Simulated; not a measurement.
free sheet of monolayer 1T ZrS2: Zr16S32, 3 atomic planes, area 188 Å², cell height 15.9 Å with vacuum; both faces free, started from the relaxed sheet, in-plane cell fixed at 1.000 times the relaxed lattice. These are PBE (plane waves, PAW) values and carry that method's errors. Mean temperature 561 K, 10.0 ps sampled after 4.5 ps of Langevin dynamics; k-points: Γ only; no spin polarisation or spin-orbit coupling.

A denser in-plane k-mesh moves the forces of one frame by 0.06 eV/Å rms. Bonds are counted up to S-Zr 3.08 Å; heights count from the centre of mass. The rms motion in plane is per direction. The 4×4 cell leaves out longer ripples, so a wider free sheet would move more along its normal.

```tsv
plane (from the bottom)	atoms	start height (Å)	mean height (Å)	spread of site heights (Å)	rms motion, normal (Å)	rms motion, in plane (Å)	in-plane shift from the start (Å)	coordination
1	S16	-1.45	-1.46	0.01	0.15	0.13	0.00	3.0
2	Zr16	0.00	0.00	0.01	(withheld)	(withheld)	0.00	6.0
3	S16	1.45	1.46	0.01	0.15	0.13	0.01	3.0
```

**Question.** Complete the blanks.

**Answer.** 
- 2, rms motion, normal (Å): 0.22
- 2, rms motion, in plane (Å): 0.11
